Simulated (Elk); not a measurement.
Convergence series on CdAu (Pmma, 4 atoms in the cell)

```xyz
4
Lattice="4.7645 0.0000 0.0000 0.0000 3.1540 0.0000 0.0000 0.0000 4.8644" Properties=species:S:1:pos:R:3 pbc="T T T"
Cd     1.1911     0.0000     1.5177
Cd     3.5734     0.0000     3.3467
Au     1.1911     1.5770     3.9499
Au     3.5734     1.5770     0.9145
```

Computed with PBEsol, all-electron FP-LAPW, Elk's shipped species files, LAPW+lo basis in Elk.

The starting cell comes from a database of published, mostly measured structures (it also holds non-ambient and calculated ones), without a prior relaxation at this level. Values depend on the basis (sphere radii, cutoffs, local orbitals), which need not be converged. Without a gap this mesh is coarse (it stands for a supercell whose shortest vector is 14 Å).

Held fixed: xctype = 22; stype = 0; swidth = 0.00367493 Ha; ngridk = 3 5 3; gmaxvr = 16 1/bohr; nxoapwlo = 1; rmtscf = 0.95.

ΔE is the total energy (no entropy term) per atom less that of the last row (9.8).

The series runs over rgkmax = 5.06; 5.66; 6.2; 6.69; 7.16; 7.59; 8; 8.58; 9.12; 9.8.

### Question
From which setting on does the energy stay within 1 meV/atom of the last one?

### Answer
Only the last setting itself: the one before it still differs by 16 meV/atom, so the series does not show convergence to this tolerance.

| rgkmax | ΔE (meV/atom) | basis size | iterations |
|---|---|---|---|
| 5.06 | 6159.0 | 164 | 15 |
| 5.66 | 3321.2 | 189 | 17 |
| 6.2 | 1756.0 | 221 | 16 |
| 6.69 | 940.3 | 254 | 15 |
| 7.16 | 508.3 | 280 | 16 |
| 7.59 | 272.4 | 316 | 16 |
| 8 | 137.2 | 361 | 17 |
| 8.58 | 49.9 | 415 | 17 |
| 9.12 | 16.5 | 482 | 17 |
| 9.8 | 0.00 | 571 | 18 |

Left out of this page: 2 runs of the series failed or unconverged.
